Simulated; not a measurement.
Checking a run of the unnamed code on K2InAuBr6 (Fm-3m, 10 atoms in the cell). The aim is a self-consistent single point with DFT, LDA (PW92), plane waves, default PAW files made with PBE.

Cell that was meant: a = 7.6066 Å, b = 7.6066 Å, c = 7.6066 Å, α = 60.00°, β = 60.00°, γ = 60.00°.

Part of the input:

Unnamed-code input:
```yaml
    - { symbol: Br, position: [0.749100, 0.749100, 0.250900] }
basis:
  ecutwfc: 420.0 eV
  ecutrho_ratio: 1
kpoints:
  mp_grid: { grid: [5, 5, 5] }
hamiltonian:
```

Log, with long lists cut:

```
WARN basis.ecutrho_ratio = 1 (ecutrho = 420 eV) is below the records' recommended cutoff
   [... lines left out ...]
PAW frozen core: Br, regenerated for the run's functional, and the local potential with it
Initial density: superposition of atomic densities (neutral atoms: chi_scale 0, normalization atom), corrected by the library's trained network
Initial wavefunctions: pseudopotential atomic-orbital guess
Eigensolver: davidson
Functional: x = slater, c = lda
SCF iter   1: F=—  HF=-37486.982500 eV  |F-HF|=—  |Δ(HF+E_count)|=         —  Δρ=5.54e-3  dr2=7.42e-2  ethr=1.77e-3  ⟨swp⟩=11.1  Hψ=2670  notcnv=0  defer=8
all-band conjugate gradients solve this SCF's bands
preconditioner: auto → Resta (q_TF=auto, 2.227 Å⁻¹)
SCF iter   2: F=—  HF=-37486.977466 eV  |F-HF|=—  |Δ(HF+E_count)|=   5.03e-3  Δρ=2.73e-3  dr2=1.68e-2  ethr=8.07e-5  ⟨swp⟩=2.4  Hψ=969  notcnv=0  defer=10
   [... lines left out ...]
SCF iter   6: F=—  HF=-37486.973431 eV  |F-HF|=—  |Δ(HF+E_count)|=   1.39e-5  Δρ=1.78e-5  dr2=2.17e-6  ethr=3.36e-8  ⟨swp⟩=2.4  Hψ=878  notcnv=0  defer=10
SCF iter   7: F=—  HF=-37486.973431 eV  |F-HF|=—  |Δ(HF+E_count)|=   3.92e-7  Δρ=4.74e-6  dr2=1.17e-7  ethr=2.36e-9  ⟨swp⟩=2.1  Hψ=751  notcnv=0  defer=10
SCF iter   8: F=-37486.973431 eV  HF=-37486.973431 eV  |F-HF|=6.74e-9  |Δ(HF+E_count)|=   2.12e-8  Δρ=1.60e-6  dr2=1.14e-8  ethr=1.09e-10  ⟨swp⟩=14.4  Hψ=2722  notcnv=0
SCF 1 converged in 8 iterations: F = -37486.973431 eV  dr2 = 1.14e-8
Free energy (F): -37486.973431 eV
Internal energy: -37486.967912 eV  (E = F + TS)
E sigma→0 (E₀):  -37486.970671 eV
Entropy (-TS):   -0.005518 eV (-0.552 meV/atom)
Fermi energy:    4.283291 eV
--- Forces (eV/Å), atoms counted from 1 ---
  atom   1  K     -0.00000000     0.00000000    -0.00000000
  atom   2  K     -0.00000000    -0.00000000    -0.00000000
  atom   3  Au    -0.00000000    -0.00000000    -0.00000000
  atom   4  In    -0.00000000    -0.00000000     0.00000000
  atom   5  Br    -0.04431594    -0.00000000    -0.00000000
  atom   6  Br     0.04431594     0.00000000     0.00000000
  atom   7  Br     0.00000000    -0.04431594     0.00000000
   [... lines left out ...]
  P = ⅓ Tr σ = -0.8055 GPa (-8.055 kbar)
  The stress holds the Pulay correction, which leaves out the density cutoff's part. Without it, at fixed plane waves, as pw.x and ABINIT print it …
settings of this run that can trade accuracy for cost: basis.ecutrho_ratio < 4. Do not mix this run's numbers with those of runs without the same settings …
```

Question: Is anything amiss in this input, and did it matter?

Answer: The run is not sound. The fault is a density cutoff or grid that is too coarse. The density and potential grid has to resolve products of orbitals and any augmentation charge. To fix it, restore the density cutoff. The run converged in 8 iterations without an error; against the sound input the free energy goes up by 24.3 meV/atom, the pressure hardly changes (-0.86 to -0.81 GPa) and the largest force goes from 0.037 to 0.044 eV/Å. The full log also holds (shortened here): “WARN basis.ecutrho_ratio = 1 (ecutrho = 420 eV) is below the records' recommended cutoff”. At a fixed set of plane waves, without the program's Pulay estimate, the pressure is -0.82 GPa against -0.88 GPa.

The sound input it was made from differs as follows (other fixes are possible):
```diff
-  ecutrho_ratio: 1
```

With that input, the run converged in 8 iterations: free energy E − TS (on the zero of these files) -37487.2166 eV; Fermi level (on the code's own zero) 4.28 eV; pressure -0.86 GPa; largest force (vector length) 0.037 eV/Å (DFT, LDA (PW92), plane waves, default PAW files made with PBE).

On the sound input: the starting cell was generated: these elements placed on a structure prototype, without a prior relaxation; it need not be a known phase or ordering of this composition. Its lattice was rescaled by a random factor within 2.5 % of one. The unnamed code's pressure includes its estimate of the finite-basis (Pulay) stress. The run gives no clean gap (levels at the Fermi energy touch, overlap or are partly filled at this smearing), which alone does not show that the compound is a metal.
